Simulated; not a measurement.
Start of a relaxation of zinc blende GaN, (001) cell, strained to AlN -2.0% (GaN held in this type, which need not be the stable form; held in plane at the lattice of AlN strained by -2 %):

```yaml
crystal:
  lattice:
    - [3.05120, 0.00000, 0.00000]
    - [0.00000, 3.05120, 0.00000]
    - [0.00000, 0.00000, 4.71990]
  atoms:
    - { symbol: Ga, position: [0.00000, 0.00000, 0.00000] }
    - { symbol: N, position: [0.50000, 0.00000, 0.25000] }
    - { symbol: Ga, position: [0.50000, 0.50000, 0.50000] }
    - { symbol: N, position: [0.00000, 0.50000, 0.75000] }
```

These are PBE (plane waves to 420 eV, PAW) values and carry that method's errors. No spin–orbit coupling. Its k-point mesh 10×10×7, Fermi–Dirac width 0.01 eV.

Held fixed: cell quantities a, b, angles; free forces relaxed under 0.01 eV/Å.

Q: What does it relax into, and how much energy is released?

A: The energy falls by 0.007 eV, and the end has space group I-4m2, which the start had and the run cannot lower.

```yaml
crystal:
  lattice:
    - [3.05120, 0.00000, 0.00000]
    - [0.00000, 3.05120, 0.00000]
    - [0.00000, 0.00000, 4.77628]
  atoms:
    - { symbol: Ga, position: [0.00000, 0.00000, 0.00000] }
    - { symbol: N, position: [0.50000, 0.00000, 0.25000] }
    - { symbol: Ga, position: [0.50000, 0.50000, 0.50000] }
    - { symbol: N, position: [0.00000, 0.50000, 0.75000] }
```
